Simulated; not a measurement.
**tetragonal CuAl2 (1 1 0) on alpha cristobalite (1 0 1) (film strained to the substrate, started from cuts of the bulks and a machine-learned relaxation; slabs O26Si12 and Al16Cu12, which can lie off the formulas)**

A periodic stack without vacuum, tetragonal CuAl2 (1 1 0) on alpha cristobalite (1 0 1) (film strained to the substrate, started from cuts of the bulks and a machine-learned relaxation; slabs O26Si12 and Al16Cu12, which can lie off the formulas): substrate slab O26Si12, film Al16Cu12, surface cells [[0, 1], [-1, 0]] and [[-3, -1], [-1, -1]], film strained by +2.5 and +3.6 %, outermost planes O/O and Cu/Cu as cut, which need not be the usual terminations and can put a slab off its formula.

The start was prepared with a machine-learned potential, and the result is one local minimum, with the in-plane cell held and forces under 0.04 eV/Å; the film can end far from its bulk form.

Computed with PBE (plane waves to 420 eV, PAW). No spin–orbit coupling; the runs are not spin-polarised; PBE gaps are too small against experiment. Its k-point mesh 3×5×1, Fermi–Dirac width 0.05 eV.

- interface area: 44.4 Å²
- period: 24.36 Å
- heights between the nearest atoms of the two slabs at the two interfaces: 1.10 and 0.50 Å
- Al–O contacts across the interfaces within 1.22 times the sum of covalent radii: 4, mean 1.74 Å
- Cu–O contacts across the interfaces within 1.22 times the sum of covalent radii: 1, mean 2.16 Å

```xyz
66
Lattice="8.7311 0.0010 0.0209 -0.0001 5.0819 -0.1155 0.7813 0.7046 24.3499" Properties=species:S:1:pos:R:3 pbc="T T T"
O      4.3779     1.5340     1.3518
O      6.9580     2.9783     0.7669
Si     4.7275     3.9918     3.9127
Si     0.4751     0.8721     3.1113
Si     3.5170     1.4780     2.7228
Si     7.4842     3.4285     2.2716
O      6.1169     3.7627     3.0877
O      3.5638     2.9530     3.4312
O      0.6110     0.5371     4.6904
O      4.1803     0.4128     3.7641
O      8.4551     4.7391     2.2112
O      5.0429     3.7952     5.4749
O      8.3045     2.2167     2.9672
O      1.9495     1.0911     2.4379
Si     1.9967     3.3295     7.5224
Si     6.6814     0.6670     7.8462
Si     0.7084     0.6960     6.3107
Si     5.0671     3.2422     6.9974
O      3.5704     2.9280     7.5437
O      1.1280     2.2139     6.7096
O      7.1064     1.1605     9.3318
O      1.8449    -0.3334     6.8517
O      5.7726     4.4036     7.8934
O      1.4593     3.4769     9.0481
O      5.8947     1.8488     7.0507
O      8.0061     0.2971     6.9780
Si     7.6861     3.8941    12.0442
Si     3.4571     0.8295    11.5322
Si     6.4512     1.3407    10.8186
Si     1.8140     3.3515    10.6380
O      9.2059     3.6717    11.5081
O      6.6655     2.8783    11.2886
O      3.6758     1.0483    13.1215
O      7.2069     5.4256    11.7431
O      2.9799     4.3843    11.0971
O      7.6349     3.6358    13.6394
O      2.3142     1.8346    10.9415
O      4.8559     1.0573    10.7267
Al     2.9171     5.1738    17.0785
Al     7.5775     1.5371    16.4534
Al     6.6594     3.9573    17.3443
Al     1.7004     2.5799    17.1502
Al     3.4335     1.4199    14.7818
Al     8.4517     3.8738    15.1247
Al     4.3649     2.2825    18.5153
Al     9.0298     5.2330    18.2686
Al     0.6934     4.2061    21.1766
Al     5.0905     1.0018    21.0541
Al     3.8500     3.4865    21.0585
Al     7.9772     1.5114    21.2647
Al     2.1423     1.3673    19.9893
Al     6.7287     3.9150    20.1323
Al     2.5892     1.1494    22.6735
Al     6.0699     3.2375    24.6232
Cu     4.4801     3.3186    16.1945
Cu     9.7844     0.8007    15.7325
Cu     2.2811     3.7898    15.0834
Cu     5.2094     0.8474    16.6090
Cu     2.2457     3.8758    19.1820
Cu     6.7064     1.1840    18.9095
Cu     8.6742     2.7359    19.0507
Cu     4.6599     4.7719    18.8317
Cu     8.5075     3.0522    23.1960
Cu     4.6323     4.7159    23.0312
Cu     6.0702     2.8561    22.2692
Cu     2.2723     3.6656    22.9884
```
